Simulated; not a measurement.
A structure of WSe2 on TiS2 (TiS2 octahedral (1T); WSe2 trigonal-prismatic (1H); facing Se atop S, which symmetry holds and which is mostly a maximum against sliding; layers strained to one cell) off equilibrium:

```yaml
crystal:
  lattice:
    - [3.37198, 0.00000, 0.00000]
    - [-1.68599, 2.92022, 0.00000]
    - [0.00000, 0.00000, 27.32000]
  atoms:
    - { symbol: S, position: [0.66667, 0.33333, 0.32943] }
    - { symbol: Ti, position: [0.00000, 0.00000, 0.38177] }
    - { symbol: S, position: [0.33333, 0.66667, 0.43411] }
    - { symbol: Se, position: [0.33333, 0.66667, 0.54758] }
    - { symbol: W, position: [0.66667, 0.33333, 0.60908] }
    - { symbol: Se, position: [0.33333, 0.66667, 0.67057] }
```

These are PBE (plane waves to 420 eV, PAW) values and carry that method's errors. Spin–orbit coupling is left out; the runs are not spin-polarised. Its k-point mesh 15×15×1, Fermi–Dirac width 0.05 eV. A dipole correction is on.

Question: What forces act on the atoms (eV/Å, in the order given)?

Answer: 
| atom | Fx | Fy | Fz |
|---|---|---|---|
| S1 | 0.000 | 0.000 | -0.123 |
| Ti2 | 0.000 | 0.000 | 0.006 |
| S3 | 0.000 | 0.000 | -0.372 |
| Se4 | 0.000 | 0.000 | 0.751 |
| W5 | 0.000 | 0.000 | 0.050 |
| Se6 | 0.000 | 0.000 | -0.312 |
